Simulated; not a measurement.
A worked fit of the energy of slabs against their depth, with one run withheld: the (100) slab of CaO (cut from a parent of space group no. 225; 8 atoms in the cell)

```
CELL_PARAMETERS angstrom
      3.41139     0.00000     0.00000
     -3.41139     3.41139     0.00000
      0.00000     0.00000    21.23662
ATOMIC_POSITIONS crystal
  Ca 0.00000 0.00000 0.44321
  Ca 0.00000 0.50000 0.32962
  Ca 0.00000 0.00000 0.67038
  Ca 0.00000 0.50000 0.55679
  O  0.00000 0.00000 0.32962
  O  0.00000 0.50000 0.44321
  O  0.00000 0.00000 0.55679
  O  0.00000 0.50000 0.67038
```
(The smallest cell of the table.)

Level of theory: PBE (plane waves, PAW).

Base settings: basis.ecutwfc = 420 eV; kpoints.mp_grid.grid = 9 9 1; hamiltonian.xc = pbe; hamiltonian.pseudopotentials = {kind: paw} (the program's default PAW files); scf.occupations.method = fermi_dirac; scf.occupations.width = 0.02 eV.

The starting cell has typed, rounded lattice constants, without a prior relaxation at this level. The slab is cut from that crystal, and its faces are unrelaxed. Its lattice was rescaled by up to half a per cent. Spin polarisation is off, though cut faces can carry moments; a gap of a slab can lie between surface states.

Deep slabs follow E = 2Aγ + N·e, so a straight line through E against N gives the surface energy without a separate bulk run; a round N·e is taken off to keep the numbers short. The area A is 11.638 Å².

```
atoms N  E − N·(-1193.822 eV) (eV)
-------  -------------------------
8                           0.6279
12                               ?
16                          0.3133
20                          0.1559
24                         -0.0013
```

Q: Fit the line to the 4 rows given and predict the withheld one.

A: Means: x̄ = 17.000, ȳ = 0.27395. Σ(x − x̄)(y − ȳ) = -5.506 and Σ(x − x̄)² = 140.0, so b = -0.03933 and a = ȳ − b·x̄ = 0.94256; γ = a/2A = 0.649 J/m² (unrelaxed) and e = -1193.8613 eV per atom. The largest residual of the fitted rows is 6.0e-5. At x = 12 the line gives 0.4706 eV. The run gave 0.4705 eV, a miss of 0.0001 eV. The table is a window of a longer ladder. The rows were chosen because the form fits them, the withheld one included, so this shows the method and is no test of the form.

Left out of this page: 1 run of the series outside the window shown, repeating another row's setting, or not comparable.

Keys are those of the program.
